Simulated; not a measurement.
Response to strain in MoS2

Start from MoS2 (space group P6_3/mmc, No. 194; layered, stacked along the Cartesian z axis).

```yaml
crystal:
  lattice:
    - [3.14934, 0.00000, 0.00000]
    - [-1.57467, 2.72741, 0.00000]
    - [0.00000, 0.00000, 12.08946]
  atoms:
    - { symbol: Mo, position: [0.66667, 0.33333, 0.75000] }
    - { symbol: Mo, position: [0.33333, 0.66667, 0.25000] }
    - { symbol: S, position: [0.66667, 0.33333, 0.37952] }
    - { symbol: S, position: [0.33333, 0.66667, 0.87952] }
    - { symbol: S, position: [0.33333, 0.66667, 0.62048] }
    - { symbol: S, position: [0.66667, 0.33333, 0.12048] }
```

Cartesian axes are those of the cell as printed.

Strains are applied to the cell and any free atomic positions relax; under biaxial strain the out-of-plane vector relaxes too.

Method: PBE-D3(BJ), spin-orbit coupling left out.

Notes on the quantities. pressure: mean of the normal stresses, compression positive.

```json
[
 {"change": "base", "band gap": "0.77 eV", "smallest direct gap": "1.70 eV", "pressure": "0.00 GPa"},
 {"change": "biaxial strain +0.60 %, plane normal [001], relaxed out of plane", "band gap": "0.76 eV", "smallest direct gap": "1.63 eV", "pressure": "…"},
 {"change": "biaxial strain +1.20 %, plane normal [001], relaxed out of plane", "band gap": "0.75 eV", "smallest direct gap": "1.57 eV", "pressure": "-2.17 GPa"},
 {"change": "biaxial strain +2.40 %, plane normal [001], relaxed out of plane", "band gap": "0.60 eV", "smallest direct gap": "…", "pressure": "…"},
 {"change": "biaxial strain +3.00 %, plane normal [001], relaxed out of plane", "band gap": "0.49 eV", "smallest direct gap": "1.40 eV", "pressure": "…"}
]
```

### Question
Some entries are withheld; estimate them.

### Answer

- biaxial strain +0.60 %, plane normal [001], relaxed out of plane, pressure: -1.11 GPa
- biaxial strain +2.40 %, plane normal [001], relaxed out of plane, smallest direct gap: 1.45 eV
- biaxial strain +2.40 %, plane normal [001], relaxed out of plane, pressure: -4.16 GPa
- biaxial strain +3.00 %, plane normal [001], relaxed out of plane, pressure: -5.08 GPa

Stability against distortions was not tested.
